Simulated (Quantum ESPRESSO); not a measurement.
A series of runs on Zr2InN (P6_3/mmc, 8 atoms in the cell)

Zr2InN is taken in the hexagonal space group P6₃/mmc (No. 194), Pearson symbol hP8. Conventional cell: a = b = 3.2902 Å, c = 14.9312 Å, α = β = 90.00°, γ = 120.00°. Zr on 4f sees 3 N at 2.275 Å and 3 In at 3.125 Å. In on 2d sees 6 Zr at 3.125 Å and 6 In at 3.290 Å (anticuboctahedral). N on 2a has 6 Zr at 2.275 Å (octahedral). (Neighbours: up to the widest gap in distance over summed covalent radii, below 1.35, at either atom; cation-cation and far metal-metal contacts left out.)

Base run A: PBEsol, GBRV 1.5 ultrasoft (PBESOL) pseudopotentials in Quantum ESPRESSO, self-consistent single point.

Its settings: ecutwfc = 40 Ry; ecutrho = 320 Ry; occupations = smearing; smearing = methfessel-paxton; degauss = 0.0036749 Ry; potentials = {Zr: zr_pbesol_v1.uspp.F.UPF, In: in_pbesol_v1.4.uspp.F.UPF, N: n_pbesol_v1.2.uspp.F.UPF}; K_POINTS = automatic 6 6 2 0 0 0; conv_thr = 1e-11 Ry; mixing_beta = 0.4.

The starting cell comes from a database of computed structures (which also holds hypothetical and non-ambient phases and stackings), without a prior relaxation at this level. In the base run, with a pressure of about -5 GPa the cell is away from its equilibrium volume at this level.

ΔF is the free energy per atom less that of run A. 

Run A gave: pressure (GPa) -4.70; largest force (eV/Å) 0.330; iterations 15; rough core time (s) 100.

Runs:
- B: nosym: default → true
- C: nosym: default → true; noinv: default → true
- D: force_symmorphic: default → true
- E: use_all_frac: default → true

Q: Which runs reach the base run's state, and which is quickest in iterations?

A: Runs B, C, D, E reached the same state as A (within 1 meV/atom). The fewest iterations to that state were 15 (A, E); the most were 21.

| run | ΔF (meV/atom) | pressure (GPa) | largest force (eV/Å) | iterations |
|---|---|---|---|---|
| A | 0.00 | -4.70 | 0.330 | 15 |
| B | 0.00 | -4.70 | 0.330 | 21 |
| C | 0.00 | -4.70 | 0.330 | 21 |
| D | 0.00 | -4.70 | 0.330 | 18 |
| E | 0.00 | -4.70 | 0.330 | 15 |
